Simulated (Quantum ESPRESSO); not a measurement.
# Several settings converged on a (100) slab of NbN (cut from a parent of space group no. 225; 8 atoms in the cell)

```yaml
crystal:
  lattice:
    - [3.08868, 0.00000, 0.00000]
    - [-3.08868, 3.08868, 0.00000]
    - [0.00000, 0.00000, 20.55209]
  atoms:
    - { symbol: N, position: [0.00000, 0.00000, 0.34060] }
    - { symbol: N, position: [0.00000, 0.50000, 0.44686] }
    - { symbol: N, position: [0.00000, 0.00000, 0.55314] }
    - { symbol: N, position: [0.00000, 0.50000, 0.65940] }
    - { symbol: Nb, position: [0.00000, 0.00000, 0.44686] }
    - { symbol: Nb, position: [0.00000, 0.50000, 0.34060] }
    - { symbol: Nb, position: [0.00000, 0.00000, 0.65940] }
    - { symbol: Nb, position: [0.00000, 0.50000, 0.55314] }
```

Base method: PBEsol, GBRV 1.5 ultrasoft (PBESOL) pseudopotentials (plane waves; Quantum ESPRESSO).

Base settings: ecutwfc = 40 Ry; ecutrho = 320 Ry; occupations = smearing; smearing = gaussian; degauss = 0.0073499 Ry; potentials = {N: n_pbesol_v1.2.uspp.F.UPF, Nb: nb_pbesol_v1.uspp.F.UPF}; K_POINTS = automatic 7 7 1 0 0 0; conv_thr = 1e-10 Ry; mixing_beta = 0.3.

The count of work is k-points × plane waves × bands × iterations; it is no time. Core times come from one kind of shared machine, to one figure; runs under 30 s give none.

**The vacuum**

The mesh stays at the base's, so the ladder's end is converged at best in this setting alone.

Only quantities that move along the ladder and can be compared are tabulated.

```csv
vacuum between outermost atoms (Å),free energy less the last step's (meV/atom),largest difference of a force vector from the last step's (eV/Å),count of work / last,core time / last (rough)
3.0,-39.37,1.376,0.25,0.2
5.0,-28.70,0.791,0.32,0.4
7.0,-5.92,0.094,0.39,0.4
14.0,-0.11,0.001,0.59,0.5
30.0,0.00,0.000,1.0,1
```

Smallest vacuum between outermost atoms (Å) that holds the free energy within 5 meV/atom of the last step, with all finer ones: 14.0; the step before is off by 5.9 meV/atom.

Smallest vacuum between outermost atoms (Å) that holds the forces within 0.005 eV/Å of the last step, with all finer ones: 14.0; the step before is off by 0.094 eV/Å.

**The k-point mesh**

Only quantities that move along the ladder and can be compared are tabulated.

| K_POINTS | free energy less the last step's (meV/atom) | largest difference of a force vector from the last step's (eV/Å) | count of work / last | core time / last (rough) |
|---|---|---|---|---|
| automatic 3 3 1 0 0 0 | 114.33 | 0.773 | 0.047 | 0.2 |
| automatic 5 5 1 0 0 0 | -9.22 | 0.071 | 0.086 | 0.3 |
| automatic 7 7 1 0 0 0 | -1.45 | 0.085 | 0.15 | 0.3 |
| automatic 20 20 1 0 0 0 | 0.00 | 0.000 | 1.0 | 1 |

Coarsest K_POINTS that holds the forces within 0.02 eV/Å: not settled: the last two steps still differ by 0.085 eV/Å, over half the tolerance, so the ladder does not show it.

Coarsest K_POINTS that holds the free energy within 5 meV/atom of the last step, with all finer ones: automatic 7 7 1 0 0 0, at 0.15 of the last step's count of work and about 0.3 of the last step's time; the step before is off by 9.2 meV/atom.

**The plane-wave cutoff**

Moved along: ecutrho.

The mesh stays at the base's, so the ladder's end is converged at best in this setting alone.

Only quantities that move along the ladder and can be compared are tabulated.

| ecutwfc | free energy less the last step's (meV/atom) | largest difference of a force vector from the last step's (eV/Å) | count of work / last | core time / last (rough) |
|---|---|---|---|---|
| 20 Ry | 1026.59 | 0.035 | 0.18 | 0.2 |
| 28 Ry | 122.16 | 0.059 | 0.30 | 0.4 |
| 40 Ry | 8.75 | 0.005 | 0.55 | 0.6 |
| 60 Ry | 0.00 | 0.000 | 1.0 | 1 |

Coarsest ecutwfc that holds the free energy within 5 meV/atom: not settled: the last two steps still differ by 8.7 meV/atom, over half the tolerance, so the ladder does not show it.

Coarsest ecutwfc that holds the forces within 0.01 eV/Å of the last step, with all finer ones: 40 Ry; the step before is off by 0.059 eV/Å.

On the base run: the starting cell has typed, rounded lattice constants, without a prior relaxation at this level. The slab is cut from that crystal, and its faces are unrelaxed. Its lattice was rescaled by up to half a per cent. Spin polarisation is off. In the base run, forces exceed 1 eV/Å.
